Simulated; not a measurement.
Start of a relaxation of (Rh,Ir) alloy cell IrRh3 (face-centred cubic start), prepared with a machine-learned potential:

```yaml
crystal:
  lattice:
    - [3.85649, 3.85649, 3.85591]
    - [3.85644, -3.85644, 3.85591]
    - [3.85644, -3.85644, -3.85591]
  atoms:
    - { symbol: Ir, position: [0.00000, 0.75132, 0.75132] }
    - { symbol: Rh, position: [0.24430, 0.00137, 0.74567] }
    - { symbol: Rh, position: [0.00000, 0.49867, 0.49867] }
    - { symbol: Rh, position: [0.50000, 0.25181, 0.74535] }
    - { symbol: Rh, position: [0.24728, 0.75130, 0.49858] }
    - { symbol: Rh, position: [0.75272, 0.49859, 0.75130] }
    - { symbol: Ir, position: [0.00000, 0.25132, 0.25132] }
    - { symbol: Rh, position: [0.50000, 0.00371, 0.49869] }
    - { symbol: Ir, position: [0.25011, 0.49886, 0.24897] }
    - { symbol: Ir, position: [0.74989, 0.24897, 0.49886] }
    - { symbol: Rh, position: [0.50000, 0.74535, 0.25182] }
    - { symbol: Rh, position: [0.00000, 0.99867, 0.99867] }
    - { symbol: Rh, position: [0.24707, 0.25431, 0.00138] }
    - { symbol: Rh, position: [0.75293, 0.00138, 0.25431] }
    - { symbol: Rh, position: [0.50000, 0.49869, 0.00371] }
    - { symbol: Rh, position: [0.75570, 0.74568, 0.00137] }
```

The numbers are results of r2SCAN (plane waves to 500 eV, PAW), not measurements. No spin–orbit coupling. Its k-point mesh 6×6×6, Fermi–Dirac width 0.05 eV.

Held fixed: nothing of the cell; free forces relaxed under 0.03 eV/Å.

**Question.** What does it relax into, and how much energy is released?

**Answer.** The energy falls by 0.295 eV, and the end has space group Fmm2, which the start had and the run cannot lower.

```yaml
crystal:
  lattice:
    - [3.81060, 3.81060, 3.81019]
    - [3.81011, -3.81011, 3.81019]
    - [3.81011, -3.81011, -3.81019]
  atoms:
    - { symbol: Ir, position: [0.00000, 0.75047, 0.75047] }
    - { symbol: Rh, position: [0.24882, 0.00026, 0.74908] }
    - { symbol: Rh, position: [0.00000, 0.49980, 0.49980] }
    - { symbol: Rh, position: [0.50000, 0.25034, 0.74903] }
    - { symbol: Rh, position: [0.24900, 0.75044, 0.49944] }
    - { symbol: Rh, position: [0.75100, 0.49944, 0.75044] }
    - { symbol: Ir, position: [0.00000, 0.25047, 0.25047] }
    - { symbol: Rh, position: [0.50000, 0.00094, 0.49963] }
    - { symbol: Ir, position: [0.25009, 0.49954, 0.24963] }
    - { symbol: Ir, position: [0.74991, 0.24963, 0.49954] }
    - { symbol: Rh, position: [0.50000, 0.74903, 0.25034] }
    - { symbol: Rh, position: [0.00000, 0.99980, 0.99980] }
    - { symbol: Rh, position: [0.24946, 0.25084, 0.00030] }
    - { symbol: Rh, position: [0.75054, 0.00030, 0.25084] }
    - { symbol: Rh, position: [0.50000, 0.49963, 0.00094] }
    - { symbol: Rh, position: [0.75118, 0.74908, 0.00026] }
```
